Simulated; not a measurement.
# BeI₂ (Ibam, No. 72)

Computed with G0W0@PBEsol (plane waves, hard PAW, contour deformation, complete-basis limit).

Settings: largest k mesh 4×4×4 (not extrapolated in the mesh).

Cell (measured lattice):

BeI2 is taken in the orthorhombic space group Ibam (No. 72), Pearson symbol oI12. Conventional cell: a = 6.0250 Å, b = 11.3160 Å, c = 6.0350 Å, α = β = γ = 90.00°. I on 8j is coordinated by 2 Be at 2.417 Å (bent). Be on 4a is coordinated by 4 I at 2.417 Å (tetrahedral). (Neighbours: up to the widest gap in distance over summed covalent radii, below 1.35, at either atom; cation-cation and far metal-metal contacts left out.)
(The calculation used a cell of 6 atoms; values per cell refer to that cell.)

band gap: 5.82 eV

Note: cell and atoms aren't relaxed at this level; the gap holds a correction of +0.28 eV to the complete basis.

Spin–orbit coupling is not included; with these elements it can move the gap by several tenths of an eV or more.

The computed numbers hold no vibrational or temperature effects.

Cost on a shared machine: very roughly 2.7 core-hours.
